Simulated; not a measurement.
Pressure series in ZnCu2SnS4

The reference is ZnCu₂SnS₄ (space group I-4, No. 82; a = 5.414 Å, c = 10.823 Å).

Cell and atoms are relaxed at each pressure.

Computed with r2SCAN/PAW, no SOC, earlier PAW set.

```csv
variant,volume per atom,hole mass
base,19.83 Å³,"0.12 mₑ along c, 0.81 mₑ across (at Γ)"
pressure 0.3 GPa,19.75 Å³,"0.12 mₑ along c, 0.79 mₑ across (at Γ)"
pressure 0.7 GPa,19.65 Å³,"0.13 mₑ along c, 0.79 mₑ across (at Γ)"
pressure 1.5 GPa,?,"0.13 mₑ along c, 0.78 mₑ across (at Γ)"
pressure 3 GPa,19.13 Å³,?
pressure 5 GPa,?,?
pressure 7.5 GPa,18.30 Å³,–
```

Task: Complete the table.

Result: 
- pressure 1.5 GPa, volume per atom: 19.46 Å³
- pressure 3 GPa, hole mass: 0.14 mₑ along c, 0.75 mₑ across (at Γ)
- pressure 5 GPa, volume per atom: 18.74 Å³
- pressure 5 GPa, hole mass: 0.15 mₑ along c, 0.72 mₑ across (at Γ)

The levels and masses belong to the bands next to the band gap. Load acts through the strain it causes; cell and atoms are relaxed under it. Masses are band curvatures over ±0.01 Å⁻¹ around the edge. Whether these cells are dynamically stable was not tested. No other phases were tried under pressure. The final runs are not spin-polarised.
